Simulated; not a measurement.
A structure of CdI2 on CdI2 on CdI2 (CdI2 octahedral (1T); facing atoms over hollows or bridges) off equilibrium:

```
CELL_PARAMETERS angstrom
      4.24647     0.00000     0.00000
     -2.12323     3.67755     0.00000
      0.00000     0.00000    34.52000
ATOMIC_POSITIONS crystal
  I  0.66667 0.33333 0.26072
  Cd 0.00000 0.00000 0.31054
  I  0.33333 0.66667 0.36037
  I  0.00000 0.00000 0.45017
  Cd 0.66667 0.33333 0.50000
  I  0.33333 0.66667 0.54983
  I  0.66667 0.33333 0.63963
  Cd 0.00000 0.00000 0.68946
  I  0.33333 0.66667 0.73928
```

These are PBE+D3(BJ) (plane waves to 420 eV, PAW) values and carry that method's errors. Scalar-relativistic, without spin–orbit coupling. Its k-point mesh 9×9×1, Fermi–Dirac width 0.01 eV. A dipole correction is on.

What forces act on the atoms (eV/Å, in the order given)?


```json
[
 {"atom": "I1", "Fx": "0.000", "Fy": "0.000", "Fz": "-0.069"},
 {"atom": "Cd2", "Fx": "0.000", "Fy": "0.000", "Fz": "0.004"},
 {"atom": "I3", "Fx": "0.000", "Fy": "0.000", "Fz": "-0.073"},
 {"atom": "I4", "Fx": "0.000", "Fy": "0.000", "Fz": "0.095"},
 {"atom": "Cd5", "Fx": "0.000", "Fy": "0.000", "Fz": "-0.010"},
 {"atom": "I6", "Fx": "0.000", "Fy": "0.000", "Fz": "-0.085"},
 {"atom": "I7", "Fx": "0.000", "Fy": "0.000", "Fz": "0.082"},
 {"atom": "Cd8", "Fx": "0.000", "Fy": "0.000", "Fz": "-0.014"},
 {"atom": "I9", "Fx": "0.000", "Fy": "0.000", "Fz": "0.070"}
]
```
